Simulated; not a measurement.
SnO₂ under load (space group P4_2/mnm), r2SCAN, rigid bands run with an electronic-structure code. Condition of this run: hydrostatic pressure of 4 GPa (compression positive) (the target of the relaxation). Band gap 1.90 eV, N_c = 2.47e18 cm⁻³ and N_v = 4.82e19 cm⁻³ at 300 K, conductivity masses along x (a = (4.73, 0.00, 0.00) Å; b = (0.00, 4.73, 0.00) Å; c = (0.00, 0.00, 3.20) Å) of 0.243 mₑ (electrons) and 1.45 mₑ (holes). Take k_BT = 0.02585 eV.

What thermal injection velocity √(2k_BT/πm) limits a ballistic channel along the direction named?

1.09e7 cm/s for electrons and 4.47e6 cm/s for holes, a ratio of √(m_h/m_e) = 2.44, for dilute carriers.

Find the intrinsic carrier density and the intrinsic Fermi level.

n_i = √(N_c N_v) exp(−E_g/2k_BT) = 1.09e19 × exp(−36.75) = 1.2e3 cm⁻³. The level lies (k_BT/2) ln(N_v/N_c) = 38 meV from mid-gap (positive towards the conduction band). Each 0.1 eV added to the gap lowers n_i by a factor of 6.9.

What built-in voltage has an abrupt junction with N_A = 1e16 and N_D = 1e17 cm⁻³, all dopants ionised?

V_bi = E_g/e − (k_BT/e) ln(N_c N_v/(N_A N_D)) = 1.90 − 0.02585 × 11.69 = 1.60 V, for the computed gap.

Rigid bands with the computed gap; masses take one relaxation time for all states. Spin-orbit coupling is left out; where it splits the top of the valence band, N_v and the p-type Seebeck coefficient come out somewhat high without it. Geometry: cell and atoms relaxed with PBEsol.
